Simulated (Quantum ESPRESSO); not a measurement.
A self-consistent single point of a (001) slab of Na (cut from a parent of space group no. 229; 4 atoms in the cell) with Quantum ESPRESSO.

Computed with PBE, GBRV 1.5 ultrasoft (PBE) pseudopotentials (plane waves; Quantum ESPRESSO).

The change in words: vacuum of 8 angstrom (first run: 10 Å). Reference geometry:
```
CELL_PARAMETERS angstrom
      4.29432     0.00000     0.00000
      0.00000     4.29432     0.00000
      0.00000     0.00000    16.31210
ATOMIC_POSITIONS crystal
  Na 0.00000 0.00000 0.43550
  Na 0.50000 0.50000 0.30652
  Na 0.00000 0.00000 0.69348
  Na 0.50000 0.50000 0.56449
```

Reference input (self-consistent single point, DFT, PBE, plane waves, GBRV 1.5 ultrasoft (PBE) pseudopotentials): ecutwfc = 40 Ry; ecutrho = 200 Ry; occupations = smearing; smearing = fermi-dirac; degauss = 0.0099958 Ry; mixing_mode = local-TF; potentials = {Na: na_pbe_v1.5.uspp.F.UPF}; K_POINTS = automatic 6 6 1 0 0 0; conv_thr = 1e-09 Ry; mixing_beta = 0.4. This run's input differs from it in these lines:

```diff
@@ -28,8 +28,8 @@
    0.000000000     8.115079243     0.000000000
-   0.000000000     0.000000000    30.825401518
+   0.000000000     0.000000000    27.045945489
 ATOMIC_POSITIONS {crystal}
-Na    0.000000000    0.000000000    0.435505000
-Na    0.500000000    0.500000000    0.306521000
-Na    0.000000000    0.000000000    0.693479000
-Na    0.500000000    0.500000000    0.564495000
+Na    0.000000000    0.000000000    0.426492000
+Na    0.500000000    0.500000000    0.279484000
+Na    0.000000000    0.000000000    0.720516000
+Na    0.500000000    0.500000000    0.573508000
 K_POINTS {automatic}
```

Log, with long lists cut:

```
     Self-consistent Calculation

     iteration #  1     ecut=    40.00 Ry     beta= 0.40

     Threshold (ethr) on eigenvalues was too large:
     Diagonalizing with lowered threshold

     total energy              =    -381.35815017 Ry
     estimated scf accuracy    <       0.09122517 Ry

     iteration #  2     ecut=    40.00 Ry     beta= 0.40

     total energy              =    -381.34193095 Ry
     estimated scf accuracy    <       0.05635725 Ry

     iteration #  3     ecut=    40.00 Ry     beta= 0.40

     total energy              =    -381.34970223 Ry
     estimated scf accuracy    <       0.00235462 Ry

   [... 9 blocks of this kind left out ...]

     iteration # 13     ecut=    40.00 Ry     beta= 0.40

     total energy              =    -381.35005654 Ry
     estimated scf accuracy    <          2.9E-09 Ry

     iteration # 14     ecut=    40.00 Ry     beta= 0.40
     End of self-consistent calculation

     the Fermi energy is    -0.1970 ev

!    total energy              =    -381.35005654 Ry
     estimated scf accuracy    <          4.1E-10 Ry
     smearing contrib. (-TS)   =      -0.01010795 Ry
     internal energy E=F+TS    =    -381.33994859 Ry

     convergence has been achieved in  14 iterations

     Forces acting on atoms (cartesian axes, Ry/au):

     atom    1 type  1   force =     0.00000000    0.00000000    0.00097150
     atom    2 type  1   force =     0.00000000    0.00000000    0.00035806
     atom    3 type  1   force =     0.00000000    0.00000000   -0.00035806
     atom    4 type  1   force =     0.00000000    0.00000000   -0.00097150

     Total force =     0.001464     Total SCF correction =     0.000013

          total   stress  (Ry/bohr**3)                   (kbar)     P=       -4.19
  -0.00003759   0.00000000   0.00000000           -5.53        0.00        0.00
   0.00000000  -0.00003759   0.00000000            0.00       -5.53        0.00
   0.00000000   0.00000000  -0.00001027            0.00        0.00       -1.51

   JOB DONE.
```

The run converged in 14 iterations. Against the reference run the free energy falls by 2.6 meV/atom and the largest force hardly changes (0.023 to 0.025 eV/Å). The full log also holds: “c_bands:  1 eigenvalues not converged”.

The starting cell comes from a database of computed structures (which also holds hypothetical and non-ambient phases and stackings), without a prior relaxation at this level. The slab is cut from that crystal, and its faces are unrelaxed. Its lattice was rescaled in the plane by a random factor within 2.5 % of one.
